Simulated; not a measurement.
A periodic model of amorphous Ga24O39B2:

```yaml
crystal:
  lattice:
    - [9.10859, -0.14838, 0.20185]
    - [-0.14838, 9.49466, -0.35515]
    - [0.20185, -0.35515, 9.37002]
  atoms:
    - { symbol: Ga, position: [0.54363, 0.68592, 0.78008] }
    - { symbol: Ga, position: [0.42321, 0.64421, 0.38361] }
    - { symbol: Ga, position: [0.06043, 0.56341, 0.49795] }
    - { symbol: Ga, position: [0.28702, 0.23204, 0.84066] }
    - { symbol: Ga, position: [0.29321, 0.45194, 0.06765] }
    - { symbol: Ga, position: [0.27983, 0.97842, 0.41254] }
    - { symbol: Ga, position: [0.97032, 0.95872, 0.54145] }
    - { symbol: Ga, position: [0.56242, 0.66414, 0.08161] }
    - { symbol: Ga, position: [0.92174, 0.09743, 0.91574] }
    - { symbol: Ga, position: [0.80085, 0.20609, 0.41500] }
    - { symbol: Ga, position: [0.40931, 0.12393, 0.15086] }
    - { symbol: Ga, position: [0.00776, 0.63685, 0.06531] }
    - { symbol: Ga, position: [0.06558, 0.92061, 0.16903] }
    - { symbol: Ga, position: [0.47889, 0.22893, 0.51266] }
    - { symbol: Ga, position: [0.91681, 0.36852, 0.15567] }
    - { symbol: Ga, position: [0.77375, 0.45382, 0.90266] }
    - { symbol: Ga, position: [0.29665, 0.86727, 0.93550] }
    - { symbol: Ga, position: [0.70893, 0.98300, 0.16475] }
    - { symbol: Ga, position: [0.89930, 0.75115, 0.77598] }
    - { symbol: Ga, position: [0.29460, 0.47602, 0.67201] }
    - { symbol: Ga, position: [0.61923, 0.90923, 0.49296] }
    - { symbol: Ga, position: [0.97244, 0.29541, 0.69254] }
    - { symbol: Ga, position: [0.69834, 0.51066, 0.56097] }
    - { symbol: Ga, position: [0.80352, 0.68219, 0.31571] }
    - { symbol: O, position: [0.26143, 0.56189, 0.46820] }
    - { symbol: O, position: [0.90853, 0.14709, 0.56576] }
    - { symbol: O, position: [0.08989, 0.44530, 0.64236] }
    - { symbol: O, position: [0.37592, 0.14608, 0.35670] }
    - { symbol: O, position: [0.59427, 0.53542, 0.92837] }
    - { symbol: O, position: [0.40567, 0.58075, 0.18478] }
    - { symbol: O, position: [0.54146, 0.08053, 0.61351] }
    - { symbol: O, position: [0.33193, 0.27746, 0.64422] }
    - { symbol: O, position: [0.53923, 0.86646, 0.69074] }
    - { symbol: O, position: [0.26476, 0.76126, 0.74759] }
    - { symbol: O, position: [0.99053, 0.74498, 0.23950] }
    - { symbol: O, position: [0.64389, 0.33132, 0.46010] }
    - { symbol: O, position: [0.28294, 0.44151, 0.87011] }
    - { symbol: O, position: [0.58842, 0.08544, 0.07019] }
    - { symbol: O, position: [0.68799, 0.78770, 0.17865] }
    - { symbol: O, position: [0.81008, 0.52972, 0.13919] }
    - { symbol: O, position: [0.46998, 0.77431, 0.95350] }
    - { symbol: O, position: [0.43059, 0.84705, 0.40466] }
    - { symbol: O, position: [0.84469, 0.28225, 0.97766] }
    - { symbol: O, position: [0.78912, 0.38213, 0.71014] }
    - { symbol: O, position: [0.90513, 0.01138, 0.08891] }
    - { symbol: O, position: [0.37848, 0.03931, 0.82606] }
    - { symbol: O, position: [0.68105, 0.05084, 0.35621] }
    - { symbol: O, position: [0.08036, 0.19216, 0.82036] }
    - { symbol: O, position: [0.09859, 0.47629, 0.12416] }
    - { symbol: O, position: [0.18810, 0.95003, 0.60302] }
    - { symbol: O, position: [0.89774, 0.94700, 0.77338] }
    - { symbol: O, position: [0.32873, 0.25901, 0.04678] }
    - { symbol: O, position: [0.73412, 0.66962, 0.69696] }
    - { symbol: O, position: [0.27335, 0.97371, 0.12109] }
    - { symbol: O, position: [0.92267, 0.60357, 0.88994] }
    - { symbol: O, position: [0.08841, 0.98612, 0.36227] }
    - { symbol: O, position: [0.04529, 0.74421, 0.61460] }
    - { symbol: O, position: [0.94639, 0.25614, 0.29264] }
    - { symbol: O, position: [0.87833, 0.53789, 0.43424] }
    - { symbol: O, position: [0.81060, 0.84561, 0.47322] }
    - { symbol: O, position: [0.10555, 0.80289, 0.99103] }
    - { symbol: O, position: [0.61955, 0.62594, 0.40936] }
    - { symbol: O, position: [0.48469, 0.54689, 0.64405] }
    - { symbol: B, position: [0.48117, 0.99766, 0.71976] }
    - { symbol: B, position: [0.17837, 0.81748, 0.65784] }
```

Methods: PBE, scalar-relativistic without spin-orbit coupling; r2SCAN, scalar-relativistic without spin-orbit coupling; HSE06, scalar-relativistic without spin-orbit coupling. Neutral PBE cell, which sets geometry, pressure and energy: sampling: a 2×2×2 Γ-centred mesh; Fermi-Dirac width 0.02 eV; no spin polarisation. Exact exchange is cut at the faces of this 9 Å cell, which leaves hybrid gaps a finite-size error.

It comes from a melt-quench run on a machine-learned potential (CHGNet), relaxed afterwards by DFT. O atoms were pushed apart during the dynamics, to hinder bonds among them. The hot cell started wider than the set density and was brought back towards it in steps. It is the lowest in DFT energy of 2 quenches. It is a model cell: composition and starting density were chosen by hand, and all elements were melted together. No dispersion term was used. The quench was far faster than any real one, so the model tends to hold more defects than a real film. One small periodic cell is one sample of the glass; other quenches scatter about these values. The volume was held where the preparation left it and the shape relaxed.

**Question.** Give the pressure, the energy against reference phases and the spacing of the highest filled and lowest empty levels.

**Answer.** 
```yaml
Pressure on a 2×2×2 Γ-centred mesh: 2.26 GPa
Largest force and stress component on that mesh (the relaxation ran on the zone centre alone): 0.06 eV/Å and 2.3 GPa
Energy relative to beta Ga2O3 + B2O3 (P3_121) (lowest mix at this level among the phases computed, not always the ambient ones): 12.8 kJ/mol of atoms
Level gap on a 2×2×2 Γ-centred mesh (PBE): 1.81 eV
Level gap at the zone centre (PBE): 1.81 eV
Level gap at the zone centre (r2SCAN): 2.36 eV
Level gap at the zone centre (HSE06): 3.57 eV
Distance between the nearest levels spread over more than a fifth of the atoms or a third of the atoms of their main element (six at least) (PBE, zone centre): 2.13 eV
```

**Question.** At PBE and the zone centre, how localised are the states just below and above the Fermi level (participation number: the atoms over which a state spreads)?

**Answer.** The highest filled state is spread over 5.1 atoms' worth, largest on O60, with weights by element (charge in smoothed Voronoi cells) O 0.96, Ga 0.04, B 0.00. The lowest empty state is spread over 56.8 atoms' worth, largest on Ga9, with weights by element (charge in smoothed Voronoi cells) O 0.53, Ga 0.46, B 0.01.

At PBE the levels at the filled edge of the gap are localised (band-tail or defect states), and the nearest spread-out levels lie 2.1 eV apart at the zone centre.

Neighbours within Ga-Ga 2.68 Å, Ga-O 2.44 Å, Ga-B 2.27 Å, O-O 1.58 Å, O-B 1.80 Å, B-B 1.97 Å count as bonded. Two cations that share two anions don't count as bonded, nor two that share one unless they lie closer than Ga-Ga 2.61 Å, Ga-B 2.20 Å, B-B 1.80 Å.

Added carriers, by PBE, scalar-relativistic without spin-orbit coupling on the zone centre alone. Charged cells keep the cell fixed and stand in a uniform background, with no image correction, at a width of 0.01 eV; where the count is odd the moment is locked at 1 μB, unless the neutral cell bore moments. Each starts from the undistorted neutral geometry alone. PBE's self-interaction favours spread-out carriers, so it can miss traps that a hybrid finds.

**Question.** What happens at PBE when the cell takes an extra electron and the atoms relax?

**Answer.** Relaxation lowers the charged cell by 0.02 eV. The largest moves are O25 0.03 Å, O44 0.02 Å, Ga3 0.02 Å, O34 0.02 Å. The level that holds the added charge spreads over 56.4 atoms' worth, most on Ga9 (weight 0.04): a carrier spread over the cell. No bond crosses its cut-off with a change of over 0.15 Å (metal-metal contacts aside). Made neutral again at that geometry, the cell lies +0.02 eV from the neutral start.

**Question.** What happens at PBE when the cell takes a hole and the atoms relax?

**Answer.** Relaxation lowers the charged cell by 0.22 eV. The largest moves are O47 0.25 Å, Ga24 0.21 Å, O53 0.15 Å, O38 0.13 Å. The level that was emptied spreads over 3.7 atoms' worth, most on O60 (weight 0.44): a localised (trapped) carrier, which neighbours of that atom can share. No bond crosses its cut-off with a change of over 0.15 Å (metal-metal contacts aside). Made neutral again at that geometry, the cell lies +0.70 eV from the neutral start (a closed shell was imposed there, with levels 0.39 eV apart, so this is an upper bound).
